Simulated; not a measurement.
Functionals compared on the (111) surface of silicon, F on every dangling bond (bottom of the slab: built like the top, H on every dangling bond, free), in the program (plane waves, PAW). The structure was relaxed with PBE; the other rows are single points on it. Cutoff 420 eV (500 eV for r2SCAN). HSE06 used the coarser mesh 5x5x1.

Slab: 10 atoms, 13.4 Å thick at the start with caps and adatoms (thin: gaps and levels are the slab's own); k 9x9x1, smearing 0.025 eV, dipole-corrected; 2 atoms held, the rest relaxed; start symmetry kept, larger cells not searched; no spin, no spin-orbit, no U. It is one candidate, not shown to be the stable structure of the face. These notes are the PBE run's.

```tsv
functional	gap of the slab on its k-mesh (eV)	highest filled level below the top vacuum level (eV)	rough cost of the single point
PBE	0.89	6.62	–
r2SCAN	…	…	very roughly 40 core-seconds
```

Question: Fill in the missing entries.

Answer: 
- r2SCAN, gap of the slab on its k-mesh (eV): 1.10
- r2SCAN, highest filled level below the top vacuum level (eV): 6.83

The program is an electronic-structure code.
